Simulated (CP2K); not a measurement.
Input and output of a self-consistent single point for the (111) slab of ZrO2 (cut from a parent of space group no. 225; 6 atoms in the cell) (CP2K).

Computed with CP2K with PBE, GPW, DZVP-MOLOPT-SR-GTH basis, GTH-PBE potentials (GTH_POTENTIALS).

```yaml
crystal:
  lattice:
    - [3.61717, 0.00000, 0.00000]
    - [1.80859, 3.13256, 0.00000]
    - [0.00000, 0.00000, 18.43010]
  atoms:
    - { symbol: O, position: [0.33333, 0.33333, 0.37981] }
    - { symbol: O, position: [0.00000, 0.00000, 0.45994] }
    - { symbol: O, position: [0.66667, 0.66667, 0.54006] }
    - { symbol: O, position: [0.33333, 0.33333, 0.62019] }
    - { symbol: Zr, position: [0.66667, 0.66667, 0.41987] }
    - { symbol: Zr, position: [0.00000, 0.00000, 0.58012] }
```

Reference input (self-consistent single point, DFT PBE, GPW, DZVP-MOLOPT-SR-GTH basis, GTH-PBE potentials (GTH_POTENTIALS)): CUTOFF = 500 Ry; REL_CUTOFF = 50 Ry; SMEAR/METHOD = FERMI_DIRAC; ELECTRONIC_TEMPERATURE = 116.05 K; KPOINTS/SCHEME = MONKHORST-PACK 4 4 1; GAMMA_CENTERED = T; XC_FUNCTIONAL = PBE; O/BASIS_SET = DZVP-MOLOPT-SR-GTH; O/POTENTIAL = GTH-PBE-q6; Zr/BASIS_SET = DZVP-MOLOPT-SR-GTH; Zr/POTENTIAL = GTH-PBE-q12; METHOD = GPW. This run's input differs from it in these lines:

```diff
@@ -40,4 +40,3 @@
     &KPOINTS
-      SCHEME MONKHORST-PACK 4 4 1
-      GAMMA_CENTERED T
+      SCHEME MONKHORST-PACK 17 17 1
     &END KPOINTS
```

Log, with long lists cut:

```
 SCF WAVEFUNCTION OPTIMIZATION

  Step     Update method      Time    Convergence         Total energy    Change
     1 NoMix/Diag. 0.20E+00      -     2.09255545      -158.9161631679 -1.59E+02
     2 Broy./Diag. 0.20E+00      -     0.12109780      -152.2500013588  6.67E+00
     3 Broy./Diag. 0.20E+00      -     0.27315765      -156.2312952149 -3.98E+00
     4 Broy./Diag. 0.20E+00      -     0.04954260      -159.6316156072 -3.40E+00
     5 Broy./Diag. 0.20E+00      -     0.07078118      -158.2494133816  1.38E+00
     6 Broy./Diag. 0.20E+00      -     0.01864633      -158.7360838142 -4.87E-01
   [... 37 lines left out ...]
    44 Broy./Diag. 0.20E+00      -     0.00000030      -158.7896638009  3.03E-06
    45 Broy./Diag. 0.20E+00      -     0.00000015      -158.7896608137  2.99E-06
    46 Broy./Diag. 0.20E+00      -     0.00000016      -158.7896606343  1.79E-07
    47 Broy./Diag. 0.20E+00      -     0.00000003      -158.7896607103 -7.60E-08
  *** SCF run converged in    47 steps ***

  Overlap energy of the core charge distribution:               0.00000000000067
  Self energy of the core charge distribution:               -338.96291348807404
  Core Hamiltonian energy:                                     85.30284031681951
  Hartree energy:                                             120.85507525565886
  Exchange-correlation energy:                                -25.98466279466675
  Electronic entropic energy:                                  -0.00000000000000
  Fermi energy:                                                -0.01566357579014

  Total energy:                                              -158.78966071026173
  Total energy (extrapolated to T->0):                       -158.78966071026173

                     Mulliken Population Analysis

   [... lines left out ...]

 STRESS| Analytical stress tensor [bar]
 STRESS|                        x                   y                   z
 STRESS|      x       -5.49211797487E+04   4.57460042034E+00   1.76240046393E-01
 STRESS|      y        4.57460042034E+00  -5.49267096042E+04   5.06718202348E-02
 STRESS|      z        1.76240046393E-01   5.06718202348E-02  -1.45470866095E+04
 STRESS| 1/3 Trace                                            -4.14649919875E+04
```

The run converged in 47 iterations. Against the reference run the free energy hardly moves (within 1 meV/atom), the largest force hardly changes (1.048 to 1.045 eV/Å) and the gap on the mesh goes from 3.714 to 3.668 eV.

The starting cell has typed, rounded lattice constants, without a prior relaxation at this level. The slab is cut from that crystal, and its faces are unrelaxed. Its lattice was rescaled by up to half a per cent. Spin polarisation is off, though cut faces can carry moments; a gap of a slab can lie between surface states. Values carry the incompleteness of an atom-centred basis. Forces in this geometry exceed 1 eV/Å.

Cost on one core of a shared machine: roughly 3 min.
